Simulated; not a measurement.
An input (PBE, PAW, 420 eV (no SOC)):

Input:
```yaml
crystal:
  lattice:
    - [2.7751106209, 0, 0]
    - [1.3875553104, 2.403316296, 0]
    - [0, 0, 21.7244952911]
  atoms:
    - { symbol: Re, position: [0.6666666667, 0.6666666667, 0.3452324162] }
    - { symbol: Re, position: [0.3333333333, 0.3333333333, 0.4484108054] }
    - { symbol: Re, position: [0.6666666667, 0.6666666667, 0.5515891946] }
    - { symbol: Re, position: [0.3333333333, 0.3333333333, 0.6547675838] }
basis: { ecutwfc: 420, ecutrho_ratio: 4, xc_grid: 2, fft_grid_basis: typed }
kpoints: { mp_grid: { grid: [19, 19, 1] } }
hamiltonian:
  xc: pbe
  dispersion: none
  pseudopotentials: { kind: paw }
scf: { occupations: { method: fermi_dirac, width: 0.05 }, convergence: { dr2_threshold: 0.0000000004 } }
relax: { f_tol: 0.01, max_steps: 50 }
output: { forces: true, stress: true }
checkpoint: { write: state.ck, write_every: 1000 }
```

Q: Which symmetry and how many k-points will the program report, and about how many plane waves at Γ?

A: Space group P-3m1 (ITA 164) with 12 operations, k-points 40 of 361, and 2857 plane waves at Γ.

Whether these cells are dynamically stable was not tested. The final runs are not spin-polarised. The cell was made from Re in the hcp (Mg type) structure (space group P6_3/mmc, No. 194) by this change: a free-standing slab of 4 layers (4 atoms, 1 a layer) is cut normal to the z axis, with 15 Å of vacuum and the in-plane cell held at bulk.
